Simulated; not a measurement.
## What pressure −1 GPa does to BiOF

Base system: BiOF (space group P4/nmm, No. 129; a = 3.737 Å, c = 6.163 Å).

It is then changed as follows: a negative pressure, −1 GPa.

The values are results of PBEsol, PAW, 420 eV (spin-orbit coupling left out), not measurements. k-mesh 9×9×6 (Γ-centred); smearing 0.05 eV (Fermi–Dirac).

| quantity | base | changed | shift |
|---|---|---|---|
| volume per atom | 14.34 Å³ | 14.48 Å³ | +0.14 Å³ |
| density | 9.42 g/cm³ | 9.32 g/cm³ | -0.093 g/cm³ |
| lattice parameter a | 3.737 Å | 3.747 Å | +0.0108 Å |
| c/a ratio | 1.649 | 1.651 | +0.002 |
| shortest interatomic distance | 2.273 Å | 2.278 Å | +0.0042 Å |
| enthalpy H = E + PV relative to the base's energy | – | -0.09 eV/atom | – |
| band gap | 3.17 eV | 3.14 eV | -0.03 eV |
| gap character | direct at Z | direct at Z | – |
| electron mass | 0.89 mₑ along k, 0.41 mₑ across (at Z) | 0.90 mₑ along k, 0.41 mₑ across (at Z) | – |

Final structure:

```
BiOF
1.0
    3.74749     0.00000     0.00000
    0.00000     3.74749     0.00000
    0.00000     0.00000     6.18815
Bi O F
2 2 2
Cartesian
  0.00000   1.87375   4.89335
  1.87375   0.00000   1.29480
  0.00000   0.00000   0.00000
  1.87375   1.87375   0.00000
  1.87375   0.00000   4.02041
  0.00000   1.87375   2.16773
```

Spin-orbit coupling, missing from the scalar runs, can matter with Bi. Load acts through the strain it causes; cell and atoms are relaxed under it. Masses are band curvatures over ±0.01 Å⁻¹ around the edge. Along k means along the line from Γ to the band edge. Whether these cells are dynamically stable was not tested.
